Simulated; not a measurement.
Results of LDA (plane waves, PAW) for CsCl-type TiCo.

Numerical settings: plane-wave cutoff 520 eV, 22×22×22 k mesh, Fermi–Dirac smearing 0.03 eV (set by the program), no spin polarisation, scalar-relativistic PAW data made under PBE.

The cell has the measured lattice: a = 2.9950 Å, b = 2.9950 Å, c = 2.9950 Å, α = 90.00°, β = 90.00°, γ = 90.00°.

Q: Give the computed Poisson ratio, elastic constant C44, Young modulus, elastic constant C12 and elastic constant C11.

A: 
Poisson ratio: 0.375
elastic constant C44: 43.4 GPa
Young modulus: 104 GPa
elastic constant C12: 118 GPa
elastic constant C11: 179 GPa

Note: the cell isn't this level's own, so it is under a large tension of about 16.5 GPa in each direction. These are not LDA's elastic constants at its own equilibrium volume.

Elastic constants are with the ions relaxed. The Young modulus and Poisson ratio are averages for a polycrystal (Voigt–Reuss–Hill).

Static lattice: no zero-point or thermal effects.

Computing time: very roughly 4 core-minutes.

The program is a quantum-chemistry and plane-wave code.
